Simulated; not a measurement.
Take Cs2AgBiBr6 (space group Fm-3m, No. 225; a = 11.479 Å) as the base. Axes: x, y, z lie along the cube axes.

The values are results of PBE (plane waves to 420 eV, PAW, no spin-orbit coupling), not measurements.

The change: the cell is stretched by 3.00 % along z with no lateral relaxation, atoms relaxed at fixed cell.

Task: Predict the stress tensor and what it implies for the stiffness.

Result: Stress of the strained cell less that of the base (GPa, compression positive):
```
  -0.40    0.00    0.00
   0.00   -0.40    0.00
   0.00    0.00   -0.70
```

Then −Δσ_ii/ε with ε = 0.0300 gives secant stiffness values (nonlinear terms included at this strain): C33 ≈ 23 GPa, C13 ≈ 13 GPa and C23 ≈ 13 GPa.

Stability against distortions was not tested.

The program is a quantum-chemistry and plane-wave code.
